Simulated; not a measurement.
Au: stress against strain

Au (fcc, Fm-3m, 17.541 Å³/atom and stress up to 0.01 GPa in the relaxed cell) under an equal strain ε in the (111) plane with the normal axis free, as in a coherent film. r2SCAN in a plane-wave DFT program (PAW, default set), 500 eV, 27×27×27 Γ-centred mesh, Fermi-Dirac smearing 0.10 eV. Stress is positive for a compressed cell.

Here s stands for strain and y for stress xx.

| strain (%) | stress xx (GPa) |
|---|---|
| -2.50 | ? |
| -1.25 | 1.58 |
| -0.83 | 0.93 |
| -0.42 | 0.42 |
| 0.00 | 0.00 |
| 0.42 | -0.37 |
| 0.83 | -0.72 |
| 1.25 | -1.09 |

Fit y against s with a straight line, and predict the withheld value at s = -2.50.

Means: s 0, y 0.107. About the means, the sum of products is -5.0388 and the sum of squares of s is 4.8556; the slope is their ratio. Least squares gives y = 0.107 - 1.0377·s. Residuals (row less fit): 0.176, -0.038, -0.123, -0.107, -0.041, 0.034, 0.100; standard error 0.120 (degrees of freedom: 5). The slope gives the biaxial elastic modulus of this plane = about 100 GPa. At the withheld row, y = 0.107 - 1.0377 × (-2.50) = 2.701 GPa. The calculation gives 4.28 GPa, 1.579 GPa above the prediction (29.4 % of the range of y in the table). The row lies outside the fitted rows, so this is an extrapolation. From the scatter of the fitted rows alone, a prediction at this place has a standard error of 0.187 GPa, so the miss is 8.4 times that.

A polynomial of degree 2 through the 12 other runs of the series gives 3.83 there, so most of the miss is curvature that the fit leaves out. In a metal these values are sensitive to mesh and smearing; energies are taken to zero smearing, stresses follow the free energy. Spin-orbit coupling is left out, which can shift these values for the heavy elements here. Rows are the converged runs of the series near zero and its far end; series whose fitted rows scatter by over a few per cent of the range, as at a crossing or softening among them, aren't shown in this form, nor equations of state whose B0' disagrees with the runs' pressures. Most that stay on the fit to the last digits aren't either.
